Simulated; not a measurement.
## How far a parabola holds: energy against volume of cubic perovskite BaMoO₃

Results of PBEsol (plane waves, PAW) for cubic perovskite BaMoO₃. Settings: plane-wave cutoff 520 eV, 14×14×14 k mesh, Fermi–Dirac smearing 0.05 eV, no spin polarisation, scalar-relativistic PAW data made under PBE. The cell has no free parameter but its volume, all volumes share cutoff and mesh, and the runs aren't spin-polarised. Energies are free energies at the run's smearing, counted from the lowest row; static lattice.

```csv
V (Å³/atom),E (meV/atom)
12.116,?
12.374,13.67
12.632,3.28
12.889,0.00
13.147,3.06
13.405,11.80
```

Fit E of the 5 rows that show it with a parabola. With u = V - 12.9, the rows have u = -0.5260, -0.2680, -0.0110, 0.2470, 0.5050. Least squares gives E = -0.016 - 0.530·u + 47.941·u². Residuals (row less fit): 0.143, -0.289, 0.004, 0.282, -0.143; standard error 0.319 (degrees of freedom: 2). The fitted curve has its minimum at V = 12.9, where E = -0.02. Its curvature is d²E/dV² = 2 × 47.941 meV/Å⁶, so B = V0·d²E/dV² × 0.1602 = 198 GPa.

Q: Estimate the missing E (V = 12.116); what did the run itself give?

A: u = -0.7840, so E = -0.016 - 0.530 × (-0.7840) + 47.941 × (-0.7840)² = 29.867 meV/atom. The calculation gives 31.99 meV/atom, 2.123 meV/atom above the prediction (6.6 % of the range of E in the table). The row lies outside the fitted rows, so this is an extrapolation. From the scatter of the fitted rows alone, a prediction at this place has a standard error of 0.756 meV/atom, so the miss is 2.8 times that.

The residuals are curvature that a parabola lacks, not noise. A solid that stiffens under compression and softens on expansion lies above the parabola at the compressed end and under it at the expanded end, as this row does. A third-order Birch-Murnaghan fit to the whole scan has B0 = 197 GPa. Only scans are tabulated whose curvature falls smoothly with volume, and where the parabola meets the shown rows within 5 % of their range and misses the end by 0.1 meV or more.

Note: the run has no spin polarisation, so it can have missed a magnetic state; the cell was held cubic at every volume, so it can be a saddle point above a distorted one.

Spin–orbit coupling is not included.

The program is a quantum-chemistry and plane-wave code.
